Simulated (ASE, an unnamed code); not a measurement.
One thermal frame of LaB6 (CaB6 type), cell La8B48, begun in the crystal structure [in the CHGNet run: it stayed crystalline; mean temperature 2260 K (target 2240 K); density 4.41 g/cm³, volume +7 % from the start crystal's], 2240 K, computed in the unnamed code (plane waves, PAW) at several levels on the same positions and k-sampling (one point, (1/4, 1/4, 1/4)); no spin polarisation or spin-orbit coupling.

The frame comes from MD with CHGNet (ASE). The base level is PBE (cutoff 420 eV), whose static pressure on this k-sampling is 1.4 GPa. On the run's last frame a denser k-mesh moved the forces by 0.068 eV/Å rms, the static pressure by 0.03 GPa and the free energy by 1 meV/atom, which is about how far such values are converged. CHGNet's forces on these frames are only 0.85 times the DFT ones, so the atoms are displaced more than DFT's own dynamics would at this temperature. That check is the base level's. Differences between levels on one k-sampling err less than the absolute values. Cutoffs of the other levels: 500 eV for r2SCAN, the files' default (420 eV for most) otherwise. Volume per atom 10.97 Å³.

```tsv
level	static pressure less the base's (GPa)	rms force change from the base (eV/Å)	cost
PBE	0	0	(base)
r2SCAN	-0.2	0.09	about 60 core-seconds (a rough figure)
PBEsol	-2.9	0.04	about 16 core-seconds (a rough figure)
LDA	-6.6	0.10	about 15 core-seconds (a rough figure)
```

The unnamed code is a first-principles code.
